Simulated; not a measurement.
SiH3 on the 1x1 (110) surface of 3C silicon carbide (cut with top plane C + Si), one in a 2x2 cell: adsorption energies (eV for each) against SiH4(g) − ½ H2(g) (plane waves, PAW). Structures relaxed with PBE; the other functionals are single points on them, with slab and gas at the same level. No dispersion, zero-point or thermal terms. Rows are starts at which the adsorbate stayed; left out, since it moved away, changed or didn't bind there, or the run didn't converge: top C; top Si.

Host crystal: 3C silicon carbide, with a band gap (PBE, scalar-relativistic without spin-orbit coupling).

Model: 52-atom slab, 7.7 Å thick at the start under the adsorbate (thin: gaps and levels are the slab's own), 3x3x1 mesh, Fermi-Dirac 0.01 eV, dipole correction, 24 atoms held, the rest relaxed; each run with such symmetry as its start has; spin-polarised, no spin-orbit, no U, no dispersion correction.

```csv
site,PBE,RPBE,r2SCAN
over Si at depth 1.5 Å,-1.23,-0.93,-1.25
over C at depth 1.5 Å,-0.06,0.08,-0.24
```

RPBE moves the energies by 0.22 eV on average against PBE and puts 'over Si at depth 1.5 Å' lowest, as PBE does. r2SCAN moves the energies by -0.10 eV on average against PBE and puts 'over Si at depth 1.5 Å' lowest, as PBE does.

The program is a first-principles code.
